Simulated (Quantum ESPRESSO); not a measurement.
Quantum ESPRESSO 7.5, DFT, PBE, plane waves, SSSP 1.1.2 efficiency PBE: graphene sheet, 2x2, atoms displaced (C8), 8 atoms. Basis and mesh were picked for this test and aren't claimed converged.

```json
{
 "cell": "4.92, 4.92, 20.00 Å; 90, 90, 120°",
 "distance_to_the_nearest_atom": "1.33 to 1.39 Å",
 "task": "scf",
 "k mesh": "3×3×1",
 "ecutwfc": "45 Ry",
 "ecutrho": "360 Ry",
 "occupations": "smearing",
 "smearing": "mv",
 "degauss": "0.02 Ry",
 "conv_thr": "8e-09 Ry",
 "tprnfor": "true",
 "tstress": "false",
 "k-point pools (-nk)": "2",
 "diagonalization": "david (default)",
 "k-points computed": "5",
 "bands": "20",
 "electrons": "32",
 "G-vectors of the density": "326257",
 "FFT grid": "60×60×240"
}
```

One run each.

All on 8 ranks. Base settings, kept where nothing else is said: mixing_mode = plain (default), mixing_beta = 0.7 (default), mixing_ndim = 8 (default). The settings tried:
- mixing_mode = local-TF, mixing_beta = 0.4
- mixing_beta = 0.1
- mixing_beta = 1
- mixing_mode = local-TF, mixing_beta = 0.2
- mixing_beta = 0.4
- mixing_beta = 0.2
- the base settings
- mixing_mode = local-TF
- mixing_mode = TF, mixing_beta = 0.2
- mixing_ndim = 16
- mixing_mode = TF, mixing_beta = 0.1
- mixing_mode = TF, mixing_beta = 1
- mixing_mode = TF, mixing_beta = 0.4
- mixing_mode = local-TF, mixing_beta = 0.1
- mixing_ndim = 4
- mixing_ndim = 2
- mixing_mode = TF

### Question
Name the extremes by SCF iterations: fewest, most, and any that don't converge.

### Answer
Fewest SCF iterations, with those close behind: mixing_beta = 0.4 (9); the base settings (10); mixing_ndim = 2 (10); mixing_ndim = 4 (10); mixing_ndim = 16 (10); mixing_beta = 1 (11). Most among those that reach the base run's result: mixing_mode = TF, mixing_beta = 0.1 (59). All converged.

```
setting                                    SCF iterations        end
-----------------------------------------  --------------  ---------
mixing_beta = 0.4                                       9  converged
the base settings                                      10  converged
mixing_ndim = 2                                        10  converged
mixing_ndim = 4                                        10  converged
mixing_ndim = 16                                       10  converged
mixing_beta = 1                                        11  converged
mixing_beta = 0.2                                      13  converged
mixing_mode = local-TF                                 16  converged
mixing_beta = 0.1                                      17  converged
mixing_mode = local-TF, mixing_beta = 0.4              17  converged
mixing_mode = TF                                       22  converged
mixing_mode = TF, mixing_beta = 1                      22  converged
mixing_mode = local-TF, mixing_beta = 0.2              22  converged
mixing_mode = TF, mixing_beta = 0.4                    30  converged
mixing_mode = local-TF, mixing_beta = 0.1              35  converged
mixing_mode = TF, mixing_beta = 0.2                    38  converged
mixing_mode = TF, mixing_beta = 0.1                    59  converged
```
